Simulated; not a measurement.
Terminations of the (100) surface of germanium (Ge plane on top), measured from the surface '2x1 monohydride'. Atoms come from or go to: Al: fcc Al, Bi: rhombohedral Bi, F: ½ F2(g), Ga: alpha gallium, Ge: germanium, H: ½ H2(g), N: ½ N2(g), O: ½ O2(g), S: ⅛ S8(g), Se: trigonal Se. ΔE is the energy of forming the row's surface from that one (negative: more stable at these reservoirs); the vacuum level's shift is aligned on the shared bottom. No zero-point or thermal terms. These are constructed structures in small cells; real faces may alloy, dewet or reconstruct in larger ones, and not all known structures of the face are among them. Slabs of about 11 Å, Fermi-Dirac smearing of 0.025 eV. Bottom of the slabs: dihydride, held. Relaxed from the named starts with such symmetry as they have, on meshes of like density; energies extrapolated to zero smearing; spin only where a row says so; no spin-orbit coupling, no U. Brackets mark spin-polarised runs, whose order is one that fits the cell. Where a second, spin-polarised start was run, the lower counts. A dash marks a value that is undefined for that row (no clear gap, or no work function of a gapped slab) or was not read reliably on its mesh.

Level of theory: PBE (plane waves to 420 eV, PAW).

```
surface                                                             atoms added per 1x1  ΔE per 1x1 (eV)  shift of the vacuum level (eV)  work function (eV)
------------------------------------------------------------------  -------------------  ---------------  ------------------------------  ------------------
2x1 dimers with SH on every atom (like top atoms buckled by 0.7 Å)                 +1 S            -0.58                            0.60                   –
top plane replaced by bridging S, 1x1 [spin start, no net moment]     -1 Ge, -1 H, +1 S            -0.40                            1.46                   –
1x1 canted dihydride                                                               +1 H             0.17                           -0.03                   –
top plane replaced by bridging O, 1x1 [spin start, no net moment]     -1 Ge, -1 H, +1 O            -0.71                            0.77                5.21
top plane replaced by Ga dimers, 2x1                                 +1 Ga, -1 Ge, -1 H              [?]                           -0.68                   –
top plane replaced by Bi dimers, 2x1                                 +1 Bi, -1 Ge, -1 H              [?]                           -0.32                   –
top plane replaced by Al dimers, 2x1                                 +1 Al, -1 Ge, -1 H             0.69                           -0.78                   –
2x1 dimers with F on every atom                                              +1 F, -1 H            -2.96                            2.38                   –
1x1 with two F on every atom (started symmetric)                             +2 F, -1 H            -4.04                            3.73                   –
top plane replaced by N dimers, 2x1                                   -1 Ge, -1 H, +1 N             1.36                           -0.09                   –
top plane replaced by bridging Se, 1x1                               -1 Ge, -1 H, +1 Se            -0.53                            0.94                5.18
3x1 monohydride and dihydride rows                                             +0.333 H             0.00                            0.02                   –
```

Fill in the missing entries.


- top plane replaced by Ga dimers, 2x1, ΔE per 1x1 (eV): 0.38
- top plane replaced by Bi dimers, 2x1, ΔE per 1x1 (eV): -0.09
